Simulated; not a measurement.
# MoSi2 (model structure, started from the Al2Cu type, I4/mcm, No. 140, 6 atoms in the cell): properties by level of theory

```tsv
level (code)	lattice parameter a (Å)	lattice parameter c (Å)	enthalpy of formation (eV/atom)
PBE	5.997	5.147	-0.112
PBEsol	5.954	5.094	(withheld)
PBE-D3(BJ)	5.934	5.096	-0.175
```

### Question
Complete the blanks.

### Answer

- PBEsol, enthalpy of formation (eV/atom): -0.186

The program's density-functional and Hartree–Fock values are scalar-relativistic unless marked +SOC, with PAW data made under PBE.

Static lattice: no zero-point or thermal effects.

A model structure was made by putting elements into a prototype or built by hand; it is no filed structure, need not be a known phase, and can be a saddle point held by its symmetry.
